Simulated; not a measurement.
GaN (zinc blende start, 54-atom cell), space group F-43m to within a loose tolerance (the relaxed cell keeps a very slight rhombohedral distortion).

```
GaN
1.0
   -0.00184     6.82275     6.82275
    6.82275    -0.00184     6.82275
    6.82275     6.82275    -0.00184
Ga N
27 27
Cartesian
 -0.00012  -0.00012  -0.00012
  2.27413   2.27413  -0.00074
  4.54838   4.54838  -0.00135
  2.27413  -0.00074   2.27413
  4.54838   2.27351   2.27351
  6.82263   4.54777   2.27290
  4.54838  -0.00135   4.54838
  6.82263   2.27290   4.54777
  9.09688   4.54715   4.54715
 -0.00074   2.27413   2.27413
  2.27351   4.54838   2.27351
  4.54777   6.82263   2.27290
  2.27351   2.27351   4.54838
  4.54777   4.54777   4.54777
  6.82202   6.82202   4.54715
  4.54777   2.27290   6.82263
  6.82202   4.54715   6.82202
  9.09627   6.82140   6.82140
 -0.00135   4.54838   4.54838
  2.27290   6.82263   4.54777
  4.54715   9.09688   4.54715
  2.27290   4.54777   6.82263
  4.54715   6.82202   6.82202
  6.82140   9.09627   6.82140
  4.54715   4.54715   9.09688
  6.82140   6.82140   9.09627
  9.09565   9.09565   9.09565
  1.13710   1.13710   1.13710
  3.41135   3.41135   1.13648
  5.68560   5.68560   1.13587
  3.41135   1.13648   3.41135
  5.68560   3.41073   3.41073
  7.95985   5.68499   3.41012
  5.68560   1.13587   5.68560
  7.95985   3.41012   5.68499
 10.23410   5.68437   5.68437
  1.13648   3.41135   3.41135
  3.41073   5.68560   3.41073
  5.68499   7.95985   3.41012
  3.41073   3.41073   5.68560
  5.68499   5.68499   5.68499
  7.95924   7.95924   5.68437
  5.68499   3.41012   7.95985
  7.95924   5.68437   7.95924
 10.23349   7.95862   7.95862
  1.13587   5.68560   5.68560
  3.41012   7.95985   5.68499
  5.68437  10.23410   5.68437
  3.41012   5.68499   7.95985
  5.68437   7.95924   7.95924
  7.95862  10.23349   7.95862
  5.68437   5.68437  10.23410
  7.95862   7.95862  10.23349
 10.23287  10.23287  10.23287
```

Method: PBE (plane waves to 420 eV, PAW). Spin–orbit coupling is left out; PBE gaps are too small against experiment. Its k-point mesh 2×2×2 shifted by 0.5, 0.5, 0.5, Fermi–Dirac width 0.01 eV.

Question: List the levels next to the gap at Γ of this cell's own (folded) zone, from the top of the valence band (the table ends after a fixed count of bands, which can cut a degenerate set).

Answer: 
```csv
band,E − E_v (eV)
v4,-0.726
v3,-0.002
v2,-0.002
v1,0.000
c1,1.537
c2,4.198
c3,4.198
c4,4.198
```
The 0.002 eV splitting of v1 from v2 and v3 comes from the cell's slight leftover distortion. In ideal zinc blende without spin–orbit coupling these three levels are degenerate.
